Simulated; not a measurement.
Take FeNi₃ in the Cu3Au type structure (space group Pm-3m, No. 221; a = 3.5143 Å; ferromagnetic; relaxed with 0.1 eV smearing) as the base.

Structures relaxed with r2SCAN (PAW, no spin-orbit coupling).

Base:

Simulated powder pattern, Cu Kα1, λ = 1.54056 Å (kinematic, ideal powder, no thermal factors, no anomalous dispersion; the 14 strongest lines at most, above 2 %, up to 2θ = 90°):

| 2θ (°) | I/Imax (%) | hkl |
|---|---|---|
| 44.62 | 100 | (111) |
| 52.00 | 46 | (200) |
| 76.62 | 26 | (220) |

The change: the cell is scaled by 0.9785 in all directions, atoms relaxed at fixed cell.

Question: Predict the new powder pattern.

Answer: 
Simulated powder pattern, Cu Kα1, λ = 1.54056 Å (kinematic, ideal powder, no thermal factors, no anomalous dispersion; the 14 strongest lines at most, above 2 %, up to 2θ = 90°):

```json
[
 {"2θ (°)": "45.66", "d (Å)": "1.985", "I/Imax (%)": "100", "hkl": "(111)"},
 {"2θ (°)": "53.23", "d (Å)": "1.719", "I/Imax (%)": "46", "hkl": "(200)"},
 {"2θ (°)": "78.63", "d (Å)": "1.216", "I/Imax (%)": "26", "hkl": "(220)"}
]
```

The indices refer to the base's conventional cell; one index is shown for lines that coincide.

Other magnetic orders, which the real material may have, were not ruled out. The cells carry an imposed strain or load. Stability against distortions was not tested.
